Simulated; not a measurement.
Antifluorite Na2Te

Level of theory: PBE0-D3(BJ) (PAW).

Settings: plane-wave cutoff 460 eV, 6×6×6 k mesh, Fermi–Dirac smearing 0.01 eV, scalar-relativistic PAW data made under PBE.

Cell (relaxed at this level):

Na2Te is taken in the cubic space group Fm-3m (No. 225), the anti-fluorite structure, Pearson symbol cF12. Lattice parameters: a = 7.1137 Å, b = 7.1137 Å, c = 7.1137 Å, α = 90.00°, β = 90.00°, γ = 90.00°. Na on 8c sees 4 Te at 3.080 Å (tetrahedral). Te on 4a has 8 Na at 3.080 Å (cubic). (Neighbours: up to the widest gap in distance over summed covalent radii, below 1.35, at either atom; cation-cation and far metal-metal contacts left out.)
(The calculation used a cell of 3 atoms; values per cell refer to that cell.)

| Property | Result |
|---|---|
| bulk modulus B0 | 23.8 GPa |
| band gap | 3.73 eV (on the SCF k mesh) |
| pressure derivative B′ of the bulk modulus | 4.4 |

Note: the volume lies 7 % below that of the published cell.

Spin–orbit coupling is not included; with these elements it can move the gap by several tenths of an eV or more.

Computed values are for the static lattice.

Computing time: roughly 16 core-minutes.

The program is an electronic-structure code.
